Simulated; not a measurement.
# Short convergence ladders for NbRu3 (Pm-3m, 4 atoms in the cell)

```
CELL_PARAMETERS angstrom
      3.86568     0.00000     0.00000
      0.00000     3.86568     0.00000
      0.00000     0.00000     3.86568
ATOMIC_POSITIONS crystal
  Nb 0.00000 0.00000 0.00000
  Ru 0.00000 0.50000 0.50000
  Ru 0.50000 0.00000 0.50000
  Ru 0.50000 0.50000 0.00000
```

Base method: LDA (PW92), default PAW files made with PBE (plane waves).

Base settings: basis.ecutwfc = 420 eV; kpoints.mp_grid.grid = 9 9 9; hamiltonian.xc = lda; hamiltonian.pseudopotentials = {kind: paw} (the program's default PAW files); scf.occupations.method = gaussian; scf.occupations.width = 0.1 eV.

Core times come from one kind of shared machine, to one figure; runs under 30 s give none.

**Zone-centre phonons against the cutoff**

In this ladder: phonons.method = dfpt.

The mesh stays at the base's, so the ladder's end is converged at best in this setting alone.

Frequencies are those of the unrelaxed cell, without the LO-TO term of polar crystals.

Only quantities that move along the ladder and can be compared are tabulated.

| basis.ecutwfc | highest zone-centre frequency (cm⁻¹) | lowest optical frequency (cm⁻¹) |
|---|---|---|
| 210 eV | 115.4 | -61.9 |
| 250 eV | 220.7 | 148.1 |
| 295 eV | 185.9 | 120.5 |
| 355 eV | 180.6 | 115.3 |
| 420 eV | 181.4 | 116.1 |
| 505 eV | 181.4 | 116.1 |
| 630 eV | 181.4 | 116.1 |

Coarsest basis.ecutwfc that holds the lowest optical frequency within 1 cm⁻¹ of the last step, with all finer ones: 355 eV; the step before is off by 4.4 cm⁻¹.

Coarsest basis.ecutwfc that holds the highest zone-centre frequency within 1 cm⁻¹ of the last step, with all finer ones: 355 eV; the step before is off by 4.4 cm⁻¹.

**Zone-centre phonons against the mesh**

In this ladder: phonons.method = dfpt.

Frequencies are those of the unrelaxed cell, without the LO-TO term of polar crystals.

Only quantities that move along the ladder and can be compared are tabulated.

| kpoints.mp_grid.grid | highest zone-centre frequency (cm⁻¹) | lowest optical frequency (cm⁻¹) | core time / last (rough) |
|---|---|---|---|
| 3 3 3 | 221.6 | 141.1 | – |
| 4 4 4 | 155.4 | 110.5 | – |
| 5 5 5 | 182.3 | 80.7 | – |
| 7 7 7 | 205.5 | 146.2 | 0.04 |
| 8 8 8 | 201.5 | 141.4 | 0.07 |
| 10 10 10 | 183.7 | 126.9 | 0.1 |
| 13 13 13 | 193.2 | 131.3 | 0.2 |
| 16 16 16 | 195.8 | 131.6 | 0.8 |
| 19 19 19 | 192.8 | 130.8 | 1 |

Coarsest kpoints.mp_grid.grid that holds the lowest optical frequency within 5 cm⁻¹ of the last step, with all finer ones: 10 10 10, at about 0.1 of the last step's time; the step before is off by 11 cm⁻¹.

Coarsest kpoints.mp_grid.grid that holds the highest zone-centre frequency within 5 cm⁻¹: not settled: the last two steps still differ by 3.0 cm⁻¹, over half the tolerance, so the ladder does not show it.

On the base run: the starting cell comes from a database of computed structures (which also holds hypothetical and non-ambient phases and stackings), without a prior relaxation at this level. Its lattice was rescaled by up to half a per cent. Spin polarisation is off. In the base run, with a pressure of about -9 GPa the cell is away from its equilibrium volume at this level.

Keys are those of the program.
